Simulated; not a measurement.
A structure of Os 3C with intrinsic stacking, 8 layers (in a parent form that need not be the stable one) off equilibrium:

```xyz
8
Lattice="2.7266 0.0000 0.0000 -1.3633 2.3613 0.0000 0.0000 0.0000 17.8102" Properties=species:S:1:pos:R:3 pbc="T T T"
Os     0.0000     0.0000     0.0000
Os     0.0000     1.5742     2.2263
Os     0.0000     3.1484     4.4525
Os     0.0000     0.0000     6.6788
Os     0.0000     1.5742     8.9051
Os     0.0000     3.1484    11.1314
Os     0.0000     0.0000    13.3576
Os     0.0000     1.5742    15.5839
```

Calculation: PBE (plane waves to 420 eV, PAW). No spin–orbit coupling. Its k-point mesh 21×21×3, Fermi–Dirac width 0.05 eV.

**Question.** What forces act on the atoms (eV/Å, in the order given), and what is the pressure?

**Answer.** 
```tsv
atom	Fx	Fy	Fz
Os1	0.000	0.000	-0.546
Os2	0.000	0.000	-0.440
Os3	0.000	0.000	0.139
Os4	0.000	0.000	-0.021
Os5	0.000	0.000	0.021
Os6	0.000	0.000	-0.139
Os7	0.000	0.000	0.440
Os8	0.000	0.000	0.546
```

Pressure: -0.31 GPa.
